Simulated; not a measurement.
## Effect of isotropic strain −1.77 % on MnO

Base system: MnO in the rock salt structure (space group Fm-3m, No. 225; a = 4.439 Å; ferromagnetic; relaxed with 0.1 eV smearing).

One thing is altered: an isotropic linear strain of −1.77 %, atoms relaxed at fixed cell.

All numbers come from an electronic-structure code, PBE, PAW, cutoff 420 eV, no spin-orbit coupling. Settings: 22×22×22 k-points, 0.1 eV Fermi–Dirac smearing.

| quantity | base | changed | shift |
|---|---|---|---|
| volume per atom | 10.93 Å³ | 10.36 Å³ | -0.57 Å³ |
| space group | Fm-3m (No. 225) | Fm-3m (No. 225) | – |
| shortest interatomic distance | 2.219 Å | 2.180 Å | -0.039 Å |
| energy relative to the base (free energy F) | 0 meV/atom | +11 meV/atom | +11 meV/atom |
| pressure | 0.0 GPa | 6.4 GPa | +6.4 GPa |
| band gap | zero | zero | – |
| magnetic state | ferromagnetic | ferromagnetic | – |
| largest site moment | 4.0 μB | 3.9 μB | -0.1 μB |

Final structure:

```xyz
2
Lattice="0.0000 2.1801 2.1801 2.1801 0.0000 2.1801 2.1801 2.1801 0.0000" Properties=species:S:1:pos:R:3 pbc="T T T"
O      0.0000     0.0000     0.0000
Mn     2.1801     2.1801     2.1801
```

Site moments (μB): O 0.2, Mn 3.9.

Cost of the whole job for the changed cell (relaxation, final SCF and bands): roughly 20 core-seconds.

Each relaxation kept the symmetry of its starting cell; stability was not tested. No Hubbard U is applied, and the cell holds a single Mn atom, so only ferromagnetic order was run. Real MnO is an antiferromagnetic insulator at low temperature; the zero gap and the moments here belong to the ferromagnetic state in PBE.
